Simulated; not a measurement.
How the band gap of C11b MoSi₂ moves with the method

No measured gap is given here.

| level (code) | value (eV) | cell (Å³/atom) |
|---|---|---|
| LDA+SOC | 0.00 | 13.45 |
| PBE | 0.00 | 13.45 |
| PBEsol+SOC | 0.00 | 13.45 |
| PBE-D4 | 0.00 | 13.19 |
| r²SCAN | 0.00 | 13.45 |
| r²SCAN0 | 0.00 | 13.09 |
| Hartree–Fock | 1.27 | 13.55 |

Computed values are for a static lattice. Levels without +SOC have no spin–orbit coupling; where heavier elements are present it shifts gaps, mostly down, and can invert bands. A gap of zero means that the bands touch or overlap; how far they overlap is not shown.  r²SCAN0: the run has no spin polarisation, so it can have missed a magnetic state. Values are at the measured cell; PBE-D4 at the level's own equilibrium cell; r²SCAN0 at the level's own equilibrium cell; Hartree–Fock at the level's own equilibrium cell. Cutoffs and k meshes differ between the levels. The program's density-functional and Hartree–Fock values are scalar-relativistic unless marked +SOC, with PAW data made under PBE.

The program is an electronic-structure code.
